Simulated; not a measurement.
CuI (zinc blende), cell Cu32I32, with the crystal as the starting point, close to the temperature where the real material leaves the zinc-blende phase [in the run: the framework stayed ordered while some atoms moved; mean temperature 641 K (target 660 K)]; MD at a mean temperature of 641 K and a mean pressure of 0.4 GPa, 2.3 ps sampled (in preparation the cell's shape was held), k-points: Γ only, no spin polarisation or spin-orbit coupling.

Prepared at the same level. The cell wasn't fully relaxed to the target pressure: the run's mean is 0.4 GPa. On the run's last frame a denser k-mesh moved the forces by 0.012 eV/Å rms, the static pressure by -0.15 GPa and the free energy by -9 meV/atom, which is about how far such values are converged. Warnings of the run: datasets by core, stress scf threshold loose, symmetry auto disabled.

What is the computed Cu-I-Cu angle; first peak of g(I-I); density (PBE, large-core I)?


| Item | Result |
|---|---|
| Cu-I-Cu angle | mean 106°, spread 20°, most frequent near 112° |
| first peak of g(I-I) | 4.37 Å, height 4.6 |
| density | 5.27 g/cm³ |
